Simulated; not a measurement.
Take a 16-atom supercell of InCuS2 in the chalcopyrite structure (space group I-42d, No. 122; a = 5.577 Å, c = 11.234 Å) at its relaxed geometry as the base.

The values are results of PBE, spin-orbit coupling left out, not measurements.

Base values:

The pressure comes out as 0.0 GPa.

The change: one In atom is replaced by Fe, atoms relaxed at fixed cell, starting from a slightly rattled geometry.

Tabulated Pauling electronegativity and covalent radius: In 1.78, 1.42 Å; Fe 1.83, 1.32 Å.

Estimate the effect on the largest displacement of a host atom from its site in the perfect cell.

The largest displacement of a host atom from its site in the perfect cell amounts to 0.18 Å.

Predict the new pressure.

The pressure goes from zero to -2.6 GPa.

The magnetic state is the one reached from the starting moments; the real material's order can differ, and small cells can't hold many antiferromagnetic ones. The cell is small, so the values are those of an ordered compound at a high defect concentration; dilute-limit values will differ. The mesh was chosen for an insulator and is coarse for the gapless case. Spin-polarised in the final run: Fe on a In site; the other runs are not. Gaps under 0.05 eV, about the width of the smearing, are given as zero. The defect cell is spin-polarised and ends with 4.6 μB, a fractional moment that hangs on the mesh and smearing.
